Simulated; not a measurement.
# PbTiO3: electrons 3.0×10^21 cm⁻³

Base system: PbTiO3 in the cubic perovskite structure (space group Pm-3m, No. 221; a = 3.966 Å).

It is then changed as follows: electron doping at 3.0×10^21 cm⁻³ (0.187 per cell), with a uniform compensating background at fixed cell and a 300 K Fermi–Dirac width.

Level of theory: PBE, PAW, cutoff 420 eV, spin-orbit coupling left out. Γ-centred 12×12×12 mesh, Fermi–Dirac width 0.0259 eV.

```tsv
quantity	base	changed	shift
gap between the host's bands	1.66 eV	1.96 eV	+0.30 eV
gap character	indirect, X → Γ	indirect, X → Γ	–
valley order (the lowest conduction-band minima on the path, energy above the VBM, named in the base's zone)	Γ 1.66 eV	Γ 1.96 eV; a point along ⟨111⟩, about 0.7 Å⁻¹ from Γ 2.80 eV	–
Fermi level relative to the doped band's edge (positive inside the band; to 0.05 eV)	–	+0.15 eV	–
```

Final structure:

```yaml
crystal:
  lattice:
    - [3.96644, 0.00000, 0.00000]
    - [0.00000, 3.96644, 0.00000]
    - [0.00000, 0.00000, 3.96644]
  atoms:
    - { symbol: Pb, position: [0.00000, 0.00000, 0.00000] }
    - { symbol: Ti, position: [0.50000, 0.50000, 0.50000] }
    - { symbol: O, position: [0.00000, 0.50000, 0.50000] }
    - { symbol: O, position: [0.50000, 0.50000, 0.00000] }
    - { symbol: O, position: [0.50000, 0.00000, 0.50000] }
```
Cell charge -0.187208.

Carriers are added with a uniform compensating background; total energy and stress of such cells depend on the potential's zero and are not compared; many-body gap narrowing is missing at this level. Spin-orbit coupling, missing from the scalar runs, can matter with Pb. No phonon test of stability was made. The final runs are not spin-polarised. Many cubic perovskites are stable only at high temperature; tilts and polar distortions were not tested. This is not the structure that PbTiO3 has at room temperature and ambient pressure.
